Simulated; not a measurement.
Consider Ti in the hcp (Mg type) structure (space group P6_3/mmc, No. 194; relaxed with 0.1 eV smearing).

```
Ti
1.0
    2.93978     0.00000     0.00000
   -1.46989     2.54592     0.00000
    0.00000     0.00000     4.65400
Ti
2
Direct
  0.66667   0.33333   0.75000
  0.33333   0.66667   0.25000
```

Cartesian axes are those of the cell as printed.

Level of theory: PBE, PAW, cutoff 420 eV, scalar-relativistic without spin-orbit coupling.

Strains are applied to the cell and any free atomic positions relax.

One change was made to it. Results:

The pressure (mean of the normal stresses, compression positive) goes from zero to -0.5 GPa; the band gap stays zero.

Question: Name the change that was made.
A) uniaxial strain ε_xx = +2.00 %
B) uniaxial strain ε_xx = +0.50 %
C) uniaxial strain ε_xx = −2.00 %
D) uniaxial strain ε_xx = +2.50 %
E) uniaxial strain ε_xx = −3.00 %

Answer: B, uniaxial strain ε_xx = +0.50 %. For comparison, the pressure in the other runs: uniaxial strain ε_xx = −2.00 % gives 2.3 GPa; uniaxial strain ε_xx = −3.00 % gives 3.5 GPa; uniaxial strain ε_xx = +2.00 % gives -2.1 GPa; uniaxial strain ε_xx = +2.50 % gives -2.6 GPa.

No phonon test of stability was made. All final runs are without spin polarisation.
